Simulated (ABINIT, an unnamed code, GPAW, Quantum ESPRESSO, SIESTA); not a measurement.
# One structure in several programs: TaMo (Cmmm, 2 atoms in the cell)

Self-consistent single point, at a second geometry (lattice scaled by 0.98). First geometry:

```
CELL_PARAMETERS angstrom
      1.60971    -2.32939     0.00000
      1.60971     2.32939     0.00000
      0.00000     0.00000     4.45999
ATOMIC_POSITIONS crystal
  Ta 0.50000 0.50000 0.50000
  Mo 0.00000 0.00000 0.00000
```

Shared settings, as the unnamed code writes them: kpoints.mp_grid.grid = 13 13 8; scf.occupations.method = gaussian; scf.occupations.width = 0.02 Ry. Potentials and cutoffs stand in the table.

| code | model | ΔF from the first geometry (meV/atom) | pressure (GPa) | cutoff |
|---|---|---|---|---|
| unnamed code | LDA (PW92), PAW files made with PBE | -17.5 | 4.88 | 30.9 Ry |
| Quantum ESPRESSO | LDA (PZ), GBRV 1.5 ultrasoft (LDA) pseudopotentials | -17.4 | 3.67 | 40 Ry |
| GPAW | LDA (Perdew-Wang 92), GPAW PAW datasets LDA (gpaw-data 1.0.1) | -20.3 | 4.22 | 550 eV |
| SIESTA | LDA PW92, numerical atomic orbitals DZP, PseudoDojo LDA standard norm-conserving potentials (rewritten from UPF to PSML) | -32.6 | 2.84 | grid 350 Ry |
| ABINIT | LDA (PW92), norm-conserving pseudopotentials (PseudoDojo nc-sr-04 LDA standard) | -22.7 | 3.91 | 80 Ry |

For Quantum ESPRESSO (by 1.2 GPa) the energy change implies a higher mean pressure, against the two pressures, than for the other programs: a sign of finite-basis (Pulay) stress.

On the unnamed code's run: spin-orbit coupling is off. Spin polarisation is off.

The spread over the programs that give each value: ΔF from the first geometry within 15.2 meV/atom; pressure within 2.04 GPa.

SIESTA uses small atom-centred bases, whose incompleteness enters pressures, forces and empty levels differently from a plane-wave cutoff. The unnamed code's pressure is given at a fixed set of plane waves, as the other plane-wave codes print theirs. The same LDA comes in different parametrisations, which differ slightly. In the pressure, SIESTA (by 1.23) lies more than 1 GPa from the median of the plane-wave programs.

The starting cell comes from a database of computed structures (which also holds hypothetical and non-ambient phases and stackings), without a prior relaxation at this level. For this run, on top of that: lattice scaled by 0.98.

Left out of this page: Elk and FLEUR (not drawn, or without a comparable value).

Keys are those of the unnamed code.
